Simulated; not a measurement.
TiC, response to strain

Base system: TiC in the rock salt structure (space group Fm-3m, No. 225; a = 4.328 Å; relaxed with 0.1 eV smearing). Axes: x, y, z lie along the cube axes.

Strains are applied to the cell, with the other cell strains held at zero, and any free atomic positions relax.

Method: r2SCAN, spin-orbit coupling left out.

Candidates:
(a) uniaxial strain ε_zz = +1.50 %
(b) uniaxial strain ε_zz = +2.00 %
(c) uniaxial strain ε_zz = +3.00 %

Notes on the quantities. energy relative to the base: free energy F.

Problem. Estimate the energy of each relative to the base, in meV/atom.

Solution. (a) uniaxial strain ε_zz = +1.50 % (+3.6 meV/atom), (b) uniaxial strain ε_zz = +2.00 % (+6.2 meV/atom), (c) uniaxial strain ε_zz = +3.00 % (+13 meV/atom)

Stability against distortions was not tested. The final runs are not spin-polarised.
